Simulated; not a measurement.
Adsorption energy and surface dipole of H on the 1x1 (100) surface of monoclinic ZrO2 (cut with top plane 2 O), one in a 1x1 cell, started at the site 'hollow O-O-O over O at depth 6.9 Å', worked from the runs' numbers; total energies count from the potentials' own zero.

Host crystal: monoclinic ZrO2, with a band gap (PBE, scalar-relativistic without spin-orbit coupling).

These are PBE (plane waves to 420 eV, PAW) values and carry that method's errors.

Model: 25-atom slab, 9.4 Å thick at the start under the adsorbate (thin: gaps and levels are the slab's own), 4x4x1 mesh, Fermi-Dirac 0.01 eV, dipole correction, 12 atoms held, the rest relaxed; no symmetry held; spin-polarised, no spin-orbit, no U, no dispersion correction. The starting moment vanished. At the end it is bonded to O. In PBE it is, or lies within 0.03 eV of, the lowest of the starts that converged.

```json
[
 {"quantity": "slab with the adsorbate", "value": "-42602.452 eV"},
 {"quantity": "clean slab, same cell and mesh", "value": "-42587.328 eV"},
 {"quantity": "reference, ½ H2(g)", "value": "-15.872 eV"},
 {"quantity": "area of the cell", "value": "28.19 Å²"},
 {"quantity": "change of the step from the bottom to the top vacuum level", "value": "-1.654 eV"}
]
```

Q: What is the adsorption energy against this reference?

A: E(slab + adsorbate) − E(slab) − E(reference) = 0.75 eV, so in this state the adsorbate is less stable than in the reference, at a coverage of 3.55 a nm².

Q: What dipole does adsorption add to the slab along the outward normal (Helmholtz relation, ε₀ = 0.005526 e/(V·Å))?

A: p = −ε₀·A·ΔV = 0.258 e·Å = 1.24 D; its positive end points to the vacuum, which lowers the vacuum level.
